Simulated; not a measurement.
Base system: SiC (space group Pnma, No. 62; a = 5.8141 Å, b = 3.1251 Å, c = 5.1891 Å).

Perturbation: a hydrostatic pressure of 5 GPa.

Levels (PAW): PBEsol (420 eV, scalar-relativistic without spin-orbit coupling); HSE06 (420 eV, without spin-orbit coupling).

The geometry is relaxed with PBEsol.

* **PBEsol lowest conduction level above the VBM at special points**: U 2.70 eV; Y 2.88 eV; Γ 3.16 eV

Task: How does going to HSE06 change the lowest conduction level above the VBM at special points?

Result: The lowest conduction level above the VBM at special points goes from U 2.70 eV; Y 2.88 eV; Γ 3.16 eV to U 3.79 eV; Y 3.97 eV; Γ 4.25 eV.

Some levels are single points on a geometry relaxed with another level. The hybrid gap comes from the SCF mesh plus the semilocal run's edge points and a few special points and is an upper bound. Relaxations can't break the symmetry they start with, and stability was not tested. SiC in this structure type is a model phase that may not exist. This is not the ambient-pressure structure of SiC.
